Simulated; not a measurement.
InTe (1×1) on CdI2 (1×1), started at antiparallel, shifted by (1/3,2/3) (CdI2 octahedral (1T); with I of the lower layer towards Te of the upper; facing atoms over hollows or bridges; InTe a predicted or substrate-bound sheet, here free; layers strained to one cell)

Levels used, each named beside its values: PBE+D3(BJ) (plane waves to 420 eV, PAW); PBE+D3(BJ) with spin-orbit coupling (plane waves to 420 eV, PAW); HSE06 (plane waves to 420 eV, PAW). Geometries and values that name no level are of the first. Values not marked SOC have no spin–orbit coupling. Its k-point mesh 9×9×1, Fermi–Dirac width 0.01 eV. HSE06 ran on meshes of its own (6×6×1); its edges and gaps are taken over the mesh and over extra points off it, mostly where PBE has its edges. A dipole correction is on.

| Quantity | Value |
|---|---|
| gap between facing atomic planes | 3.28 Å |
| step of the vacuum level across the stack (top less bottom) | +0.08 eV |
| in-plane strain of InTe against the same sheet relaxed alone | -1.5 % |
| interaction energy of the frozen layers | -16.1 meV/Å² |
| interaction energy without the D3 term at this geometry | +2.6 meV/Å² |
| PBE gap over the mesh and listed points off it | 1.44 eV, indirect (lowest direct gap 1.72 eV) |
| valence and conduction edges under the vacuum level of the lower face | 5.34 and 3.90 eV |
| HSE06 gap at the same geometry | 2.16 eV |
| PBE+SOC gap at the same geometry | 1.21 eV |
| valence and conduction offsets, upper less lower, from the shift of the potential inside the sheets | +0.91 and +0.15 eV |
| pair of offsets from the separate layers' vacuum levels | +0.83 and +0.06 eV |
| alignment of the rigid sheets, which mixing between the layers can blur | type II (staggered) |

```xyz
7
Lattice="4.2465 0.0000 0.0000 -2.1232 3.6776 0.0000 0.0000 0.0000 30.1200" Properties=species:S:1:pos:R:3 pbc="T T T"
I      2.1232     1.2259     8.8551
Cd     0.0000     0.0000    10.5911
I      0.0000     2.4517    12.3216
Te     2.1232     1.2259    15.5980
In     0.0000     0.0000    17.0353
In     0.0000     0.0000    19.8188
Te     2.1232     1.2259    21.2601
```
